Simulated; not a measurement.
zinc blende BeS, (001) cell, on its own PBE lattice.

```yaml
crystal:
  lattice:
    - [3.44791, 0.00000, 0.00000]
    - [0.00000, 3.44791, 0.00000]
    - [0.00000, 0.00000, 4.87601]
  atoms:
    - { symbol: Be, position: [0.00000, 0.00000, 0.00000] }
    - { symbol: S, position: [0.50000, 0.00000, 0.25000] }
    - { symbol: Be, position: [0.50000, 0.50000, 0.50000] }
    - { symbol: S, position: [0.00000, 0.50000, 0.75000] }
```

Methods: PBE (plane waves to 420 eV, PAW); r2SCAN (plane waves to 500 eV, PAW); PBE with spin-orbit coupling (plane waves to 420 eV, PAW); HSE06 (plane waves to 420 eV, PAW); HSE06 with spin-orbit coupling (plane waves to 420 eV, PAW). Geometries and values that name no level are of the first. Values not marked SOC have no spin–orbit coupling; PBE gaps are too small against experiment. Its k-point mesh 9×9×7, Fermi–Dirac width 0.01 eV. HSE06 ran on meshes of its own (6×6×4, 5×5×4); its edges and gaps are taken over the mesh and over extra points off it, mostly where PBE has its edges.

All levels ran on one geometry.

```tsv
level	mesh	gap (eV)	valence edge over the mean potential (eV)	conduction edge (eV)
PBE	9×9×7	3.15	2.70	5.85
r2SCAN	9×9×7	3.60	2.49	6.09
HSE06	6×6×4	[?]	[?]	[?]
PBE+SOC	9×9×7	3.11	2.73	5.85
HSE06+SOC	5×5×4	[?]	[?]	[?]
```

Q: Some entries are withheld; supply them.

A: 
- HSE06, gap (eV): 4.10
- HSE06, valence edge over the mean potential (eV): 2.05
- HSE06, conduction edge (eV): 6.15
- HSE06+SOC, gap (eV): 4.07
- HSE06+SOC, valence edge over the mean potential (eV): 2.08
- HSE06+SOC, conduction edge (eV): 6.15

Q: How far does the split-off band lie under the valence top at Γ?

A: 0.10 eV (PBE+SOC), 0.10 eV (HSE06+SOC).
